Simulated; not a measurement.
cubic perovskite KTaO3, (001) cell, strained to BaTiO3 (untilted and non-polar, as the cell's symmetry holds it, where a distortion can lie lower; held in plane at the lattice of BaTiO3): strain -0.13 and -0.13 % in plane, +0.04 % along the normal after relaxing.

```
CELL_PARAMETERS angstrom
      4.01929     0.00000     0.00000
      0.00000     4.01929     0.00000
      0.00000     0.00000     4.02626
ATOMIC_POSITIONS crystal
  K  0.00000 0.00000 0.00000
  O  0.50000 0.50000 0.00000
  Ta 0.50000 0.50000 0.50000
  O  0.50000 0.00000 0.50000
  O  0.00000 0.50000 0.50000
```

Methods: PBE (plane waves to 420 eV, PAW); r2SCAN (plane waves to 500 eV, PAW); HSE06 (plane waves to 420 eV, PAW). Geometries and values that name no level are of the first. Spin–orbit coupling is left out; the runs are not spin-polarised; PBE gaps are too small against experiment. Its k-point mesh 8×8×8, Fermi–Dirac width 0.01 eV. HSE06 ran on meshes of its own (5×5×5); its edges and gaps are taken over the mesh and over extra points off it, mostly where PBE has its edges.

All levels ran on one geometry.

```
level    mesh    gap (eV)  valence edge over the mean potential (eV)  conduction edge (eV)
------  -----  ----------  -----------------------------------------  --------------------
PBE     8×8×8        2.16                                       3.77                  5.94
r2SCAN  8×8×8        2.56                                       3.39                  5.95
HSE06   5×5×5  (withheld)                                 (withheld)            (withheld)
```

Question: What belongs in the gaps?

Answer: 
- HSE06, gap (eV): 3.47
- HSE06, valence edge over the mean potential (eV): 2.67
- HSE06, conduction edge (eV): 6.14
